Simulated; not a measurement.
A structure of MgI2 on MgI2 (MgI2 octahedral (1T); facing atoms over hollows or bridges) off equilibrium:

```
CELL_PARAMETERS angstrom
      4.13330     0.00000     0.00000
     -2.06665     3.57955     0.00000
      0.00000     0.00000    28.10000
ATOMIC_POSITIONS crystal
  I  0.66667 0.33333 0.32028
  Mg 0.00000 0.00000 0.38078
  I  0.33333 0.66667 0.44128
  I  0.83333 0.33333 0.55872
  Mg 0.16667 0.00000 0.61922
  I  0.50000 0.66667 0.67972
```

These are PBE+D3(BJ) (plane waves to 420 eV, PAW) values and carry that method's errors. Scalar-relativistic, without spin–orbit coupling. Its k-point mesh 9×9×1, Fermi–Dirac width 0.01 eV. A dipole correction is on.

### Question
What forces act on the atoms (eV/Å, in the order given)?

### Answer
```json
[
 {"atom": "I1", "Fx": "0.000", "Fy": "0.002", "Fz": "0.104"},
 {"atom": "Mg2", "Fx": "-0.009", "Fy": "-0.002", "Fz": "-0.001"},
 {"atom": "I3", "Fx": "0.095", "Fy": "0.052", "Fz": "-0.269"},
 {"atom": "I4", "Fx": "-0.095", "Fy": "-0.052", "Fz": "0.269"},
 {"atom": "Mg5", "Fx": "0.009", "Fy": "0.002", "Fz": "0.001"},
 {"atom": "I6", "Fx": "0.000", "Fy": "-0.002", "Fz": "-0.104"}
]
```
